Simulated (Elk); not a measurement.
**Short convergence ladders for Bi (R-3m, 2 atoms in the cell)**

```
CELL_PARAMETERS angstrom
      4.14499    -2.26363     0.00000
      4.14499     2.26363     0.00000
      2.90880     0.00000     3.72073
ATOMIC_POSITIONS crystal
  Bi 0.23824 0.23824 0.23824
  Bi 0.76600 0.76600 0.76600
```

Base method: PBEsol, all-electron FP-LAPW, Elk's shipped species files, APW+lo basis with extra local orbitals in Elk. The runs are spin-unpolarised and leave out spin–orbit coupling, which is strong in Bi and changes its bands near the Fermi level.

Base settings: xctype = 22; rgkmax = 8; swidth = 0.00367493 Ha; ngridk = 4 4 4; tforce = true; gmaxvr = 18 1/bohr; lmaxapw = 10; lmaxo = 8; nxlo = 2; lorbcnd = true.

Core times come from one kind of shared machine, to one figure; runs under 30 s give none.

**The k-point mesh**

The second cell is the first with its lattice scaled by 0.98.

Only quantities that move along the ladder and can be compared are tabulated.

```tsv
ngridk	free energy less the last step's (meV/atom)	energy of the compressed cell less the first (meV/atom)	core time / last (rough)
2 2 2	907.10	104.30	–
4 4 4	-29.04	16.56	0.1
5 5 5	-20.97	16.72	0.1
7 7 7	-11.70	17.71	0.2
9 9 9	-4.26	18.50	0.4
10 10 10	-2.47	19.06	0.4
13 13 13	0.00	18.99	1
```

State of the free energy at the end of the ladder: still drifting one way, by 4.3 meV/atom over the last two steps, so the last step is no safe reference.

Coarsest ngridk that holds the energy of the compressed cell less the first within 1 meV/atom of the last step, with all finer ones: 9 9 9, at about 0.4 of the last step's time; the step before is off by 1.3 meV/atom.

Two neighbours can agree and both be off: 4 4 4 and 5 5 5 differ by 0.16 meV/atom in the energy of the compressed cell less the first, yet lie about 2.3 meV/atom from the last step.

**The k-point mesh at a smearing width of 0.05 eV**

In this ladder: swidth = 0.00183747 Ha.

The second cell is the first with its lattice scaled by 0.98.

Only quantities that move along the ladder and can be compared are tabulated.

| ngridk | free energy less the last step's (meV/atom) | energy of the compressed cell less the first (meV/atom) | core time / last (rough) |
|---|---|---|---|
| 3 3 3 | -73.25 | 16.89 | – |
| 5 5 5 | -20.03 | 16.40 | 0.2 |
| 7 7 7 | -11.32 | 17.32 | 0.4 |
| 8 8 8 | -3.43 | 17.92 | 0.4 |
| 12 12 12 | 0.00 | 18.84 | 1 |

Coarsest ngridk that holds the energy of the compressed cell less the first within 1 meV/atom: not settled: the last two steps still differ by 0.92 meV/atom, over half the tolerance, so the ladder does not show it.

Coarsest ngridk that holds the free energy within 5 meV/atom: not settled: the last two steps still differ by 3.4 meV/atom, over half the tolerance, so the ladder does not show it.

**The width of Gaussian smearing**

In this ladder: ngridk = 7 7 7; stype = 0.

Only quantities that move along the ladder and can be compared are tabulated.

| swidth | total energy (no entropy term) less the last step's (meV/atom) |
|---|---|
| 0.0367493 Ha | 152.28 |
| 0.0110248 Ha | 3.72 |
| 0.00367493 Ha | 0.27 |
| 0.000734986 Ha | 0.00 |
| 0.000367493 Ha | 0.00 |

Widest swidth that holds the total energy (no entropy term) within 5 meV/atom of the last step, with all finer ones: 0.0110248 Ha; the step before is off by 150 meV/atom. This holds at the fixed 7 7 7 mesh only: a finite mesh has discrete levels, so the energy goes flat at small widths even where the mesh is too coarse. In the first ladder 7 7 7 is still about 12 meV/atom from the last step.

On the base run: the starting cell has typed, rounded lattice constants, without a prior relaxation at this level. Its lattice was rescaled by up to half a per cent. One atom was moved a little off its site on purpose. Values depend on the basis (sphere radii, cutoffs, local orbitals), which need not be converged. Without a gap this mesh is coarse (it stands for a supercell whose shortest vector is 18 Å).
